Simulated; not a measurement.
Surface energy of the (211) surface of fluorite-type CoSi2 in its 1x1 cell (cut with top plane Co + 2 Si, bottom plane Co + 2 Si), outermost plane spacing 1.09 Å in the ideal cut, worked from total energies, which count from the potentials' own zero.

All values below come from PBE (plane waves to 420 eV, PAW).

Set-up: 30 atoms, Co10Si20, 9.8 Å thick at the start (thin: gaps and levels are the slab's own); mesh 10x4x1; 0.1 eV smearing; dipole correction on; all atoms relaxed; symmetry of the start imposed; no spin (magnetic order not tried), no spin-orbit, no U.

| quantity | value |
|---|---|
| slab, Co10Si20 | -63983.4624 eV |
| bulk cell, CoSi2, on the slab's in-plane mesh | -6399.1713 eV |
| area of one face | 35.186 Å² |

Question: What surface energy follows, as the mean over the slab's two faces?

Answer: the slab holds N = 10 bulk cells, so E(slab) − N·E(bulk) = 8.251 eV. Divided by 2A = 70.37 Å² this is 117.2 meV/Å², and with 1 eV/Å² = 16.02 J/m², γ = 1.88 J/m².
